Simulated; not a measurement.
Seebeck coefficient (μV/K, mean over directions) of p-type AlAs (F-43m) against carrier density, the program with r2SCAN with spin-orbit coupling, rigid bands. Computed gap 1.72 eV; densities at which minority carriers matter at this gap, or further valleys turn the trend, are left out. Conductivity mass 0.59 mₑ (harmonic mean over directions), N_v = 2.5e19 cm⁻³ at 300 K.

```csv
hole density,300 K,500 K
1e16 cm⁻³,894,980
1e17 cm⁻³,696,782
1e18 cm⁻³,498,584
3e18 cm⁻³,404,490
1e19 cm⁻³,…,387
3e19 cm⁻³,…,297
1e20 cm⁻³,139,206
3e20 cm⁻³,88,…
1e21 cm⁻³,51,83
```

Problem. Fill in the missing entries.

Solution. 
- 1e19 cm⁻³, 300 K: 304
- 3e19 cm⁻³, 300 K: 218
- 3e20 cm⁻³, 500 K: 138

Rigid bands with a gap fixed in temperature, one relaxation time for all states, no polarons or phonon drag, and whether or not such doping can be reached. Geometry: cell and atoms relaxed with PBEsol.
